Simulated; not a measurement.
Start of a relaxation of fcc Cu (1 1 0) on diamond (1 1 0) (film strained to the substrate, faces as cut), prepared with a machine-learned potential:

```xyz
32
Lattice="2.5255 0.0000 -0.0057 2.5255 3.5715 -0.0308 0.3602 0.7023 26.7077" Properties=species:S:1:pos:R:3 pbc="T T T"
C      1.8818     1.6864     2.1639
C      3.1447     2.5725     2.1510
C      3.1424     3.5236     1.0077
C      1.8793     0.6779     0.9782
C      1.8879     1.7050     4.7177
C      3.1505     2.6004     4.7106
C      3.1476     3.4768     3.4393
C      1.8849     0.8079     3.4554
C      1.8928     1.7226     7.2444
C      3.1555     2.6162     7.2350
C      3.1533     3.5008     5.9668
C      1.8905     0.8219     5.9873
C      1.8976     1.7362     9.7701
C      3.1604     2.6285     9.7606
C      3.1577     3.5155     8.4928
C      1.8950     0.8374     8.5130
C      1.9044     1.7441    12.2950
C      3.1672     2.6453    12.2909
C      3.1635     3.5267    11.0182
C      1.9007     0.8503    11.0379
C      1.9156     1.8237    14.7259
C      3.1771     2.5629    14.7777
C      3.1728     3.5438    13.5658
C      1.9092     0.8600    13.5942
Cu     2.1529     1.5773    17.9213
Cu     3.3884     3.3879    16.5853
Cu     2.2145     1.6284    20.5148
Cu     3.4415     3.3823    19.1796
Cu     2.2558     1.6964    23.1289
Cu     3.5045     3.4448    21.7882
Cu     2.2560     1.8175    25.7113
Cu     3.5205     3.5215    24.3794
```

These are PBE (plane waves to 420 eV, PAW) values and carry that method's errors. No spin–orbit coupling; the runs are not spin-polarised. Its k-point mesh 15×9×1, Fermi–Dirac width 0.05 eV.

Held fixed: cell quantities a, b, gamma; free forces relaxed under 0.04 eV/Å.

**Question.** What does it relax into, and how much energy is released?

**Answer.** The energy falls by 0.941 eV, and the end has space group P1.

```xyz
32
Lattice="2.5254 -0.0001 -0.0182 2.5252 3.5710 -0.0776 0.2265 0.4410 26.0757" Properties=species:S:1:pos:R:3 pbc="T T T"
C      1.8422     1.3085     1.9625
C      3.1047     2.1806     1.9364
C      3.0959     3.1007     0.7010
C      1.8333     0.3482     0.7381
C      1.8606     1.3419     4.4939
C      3.1232     2.2331     4.4698
C      3.1141     3.1073     3.1917
C      1.8514     0.4247     3.2444
C      1.8789     1.3834     7.0199
C      3.1415     2.2758     6.9959
C      3.1324     3.1479     5.7181
C      1.8698     0.4690     5.7717
C      1.8971     1.4258     9.5457
C      3.1598     2.3179     9.5218
C      3.1506     3.1900     8.2439
C      1.8880     0.5114     8.2975
C      1.9153     1.4698    12.0721
C      3.1778     2.3585    12.0490
C      3.1688     3.2331    10.7697
C      1.9062     0.5532    10.8238
C      1.9322     1.5469    14.5614
C      3.1959     2.3660    14.5565
C      3.1868     3.2847    13.3010
C      1.9243     0.5859    13.3577
Cu     1.9905     2.1485    17.4321
Cu     3.2394     3.8809    16.0100
Cu     2.0184     2.2057    20.0403
Cu     3.2671     3.9648    18.6556
Cu     2.0396     2.2463    22.6646
Cu     3.2921     4.0125    21.2796
Cu     2.0574     2.2538    25.3109
Cu     3.3103     4.0441    23.8881
```
